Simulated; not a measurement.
Consider WSe₂ (space group P6_3/mmc, No. 194; layered, stacked along the Cartesian z axis).

```
WSe2
1.0
    3.27904     0.00000     0.00000
   -1.63952     2.83973     0.00000
    0.00000     0.00000    12.78623
W Se
2 4
Cartesian
  1.63952   0.94658   9.58967
  0.00000   1.89315   3.19656
  1.63952   0.94658   4.88082
  0.00000   1.89315  11.27393
  0.00000   1.89315   7.90542
  1.63952   0.94658   1.51230
```

Cartesian axes are those of the cell as printed.

The values are results of PBE-D3(BJ)/PAW, no spin-orbit coupling, not measurements.

It is then changed as follows: tensor shear ε_xz = +1.00 % (engineering shear γ = 0.0200), atoms relaxed at fixed cell.

Q: Predict the stress tensor and what it implies for the stiffness.

A: Stress of the strained cell less that of the base (GPa, compression positive):
```
   0.01    0.00   -0.46
   0.00    0.03    0.00
  -0.46    0.00    0.08
```

Then −Δσ/γ with γ = 2ε = 0.0200 gives relaxed-ion elastic constants: C55 ≈ 23 GPa.

Stability against distortions was not tested.
